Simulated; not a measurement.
Take SiC in the wurtzite structure (space group P6_3mc, No. 186; a = 3.076 Å, c = 5.048 Å) as the base. Axes: x lies along a and z along c of the hexagonal cell.

Now apply this change: biaxial strain −2.58 %, plane normal [001], relaxed out of plane (Cartesian); in-plane vectors clamped, the third vector and the atoms free.

Levels (PAW): PBEsol (420 eV, spin-orbit coupling left out); r2SCAN (500 eV, without spin-orbit coupling); HSE06 (420 eV, without spin-orbit coupling).

At the geometry relaxed with PBEsol, these levels gave the following band gaps, in shuffled order: (a) 2.80 eV, (b) 2.29 eV, (c) 1.76 eV.

Q: Match each gap to its level.

A: (a) HSE06; (b) r2SCAN; (c) PBEsol.

Single points use the geometry relaxed with PBEsol. HSE06 gaps are upper bounds (no full band path). No phonon test of stability was made.
